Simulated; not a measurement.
# PBE against r2SCAN: Al, strain tensor (xx, yy, zz, yz, xz, xy) = (+1.52, +0.77, −0.87, −0.93, +1.02, +0.19) %

The reference is Al in the fcc (Cu type) structure (space group Fm-3m, No. 225; a = 4.0412 Å; relaxed with 0.1 eV smearing). Axes: x, y, z lie along the cube axes.

(Cell as relaxed with PBE.)

Levels (PAW): PBE (420 eV, no spin-orbit coupling); r2SCAN (500 eV, no SOC).

Each level relaxes its own structure.

| base | PBE | r2SCAN |
|---|---|---|
| volume per atom | 16.50 Å³ | 15.92 Å³ |
| lattice parameter a | 4.041 Å | 3.994 Å |
| band gap | zero | zero |

Perturbation: the symmetric strain tensor [0.0152 0.0019 0.0102; 0.0019 0.0077 -0.0093; 0.0102 -0.0093 -0.0087], atoms relaxed at fixed cell.

| quantity | PBE | r2SCAN |
|---|---|---|
| stress (xx, yy, zz, yz, xz, xy; compression positive) | (-1.4, -1.1, -0.4, 0.5, -0.5, -0.1) GPa | (withheld) |
| energy relative to the base (free energy F) | +2.4 meV/atom | (withheld) |

Task: What does r2SCAN give?

Result: 
- stress (xx, yy, zz, yz, xz, xy; compression positive), r2SCAN: (-1.8, -1.3, -0.2, 0.7, -0.8, -0.1) GPa
- energy relative to the base (free energy F), r2SCAN: +3.2 meV/atom

PBE's energy relative to the base lies 0.8 meV/atom below r2SCAN's. Neither level is exact; r2SCAN is the comparison here, not a measurement.

Stability against distortions was not tested.
